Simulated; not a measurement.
The reference is Cs$_{2}$AgBiBr$_{6}$ (space group Fm-3m, No. 225; a = 11.4791 Å). Axes: x, y, z lie along the cube axes.

Calculations: Kohn–Sham DFT with the PBE functional, run with PAW and 420 eV plane waves, spin-orbit coupling left out.

For the base:

- Volume per atom: 37.81 Å³

One thing is altered: compressive biaxial strain of 1.88 % in the plane normal to [111], as in epitaxy on a mismatched substrate; the out-of-plane cell vector and the atoms relax.

Task: Estimate the effect on the energy relative to the base.

Result: The energy goes up by 2.4 meV/atom.

Task: How does this affect the volume per atom?

Result: The volume per atom shrinks by 0.64 Å³ to 37.17 Å³.

Task: Predict the new valley order.

Result: The valley order (the lowest conduction-band minima on the path, energy above the VBM, named in the base's zone) is L along [1-1-1] 1.28 eV; L along [111] 1.35 eV; a point along [1-10], about 0.3 Å⁻¹ from Γ 1.98 eV; a point along [10-1], about 0.6 Å⁻¹ from Γ 2.26 eV.

Spin-orbit coupling, missing from the scalar runs, can matter with Bi. The levels and masses belong to the bands next to the band gap. Stability against distortions was not tested.
